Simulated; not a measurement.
Start from RbCaH₃ in the cubic perovskite structure (space group Pm-3m, No. 221; a = 4.4716 Å). Axes: x, y, z lie along the cube axes.

Perturbation: tensile biaxial strain of 0.88 % in the plane normal to [001], as in epitaxy on a mismatched substrate; the out-of-plane cell vector and the atoms relax.

Levels (PAW): PBEsol (420 eV, no SOC); r2SCAN (500 eV, no spin-orbit coupling).

The geometry is relaxed with PBEsol.

| Quantity | Value |
|---|---|
| PBEsol band gap | 3.05 eV |
| PBEsol width of the top valence band | 0.43 eV |
| PBEsol pressure | -0.36 GPa |

Q: How does going to r2SCAN change the band gap, width of the top valence band and pressure?

A: The band gap grows by 0.70 eV (3.05 eV → 3.75 eV); the width of the top valence band shrinks by 0.02 eV (0.43 eV → 0.41 eV); the pressure rises by 0.754 GPa, from -0.36 GPa to 0.40 GPa.

Single points use the geometry relaxed with PBEsol. Their cutoffs differ, which shifts pressures a little. Whether these cells are dynamically stable was not tested. Many cubic perovskites are stable only at high temperature; tilts and polar distortions were not tested.
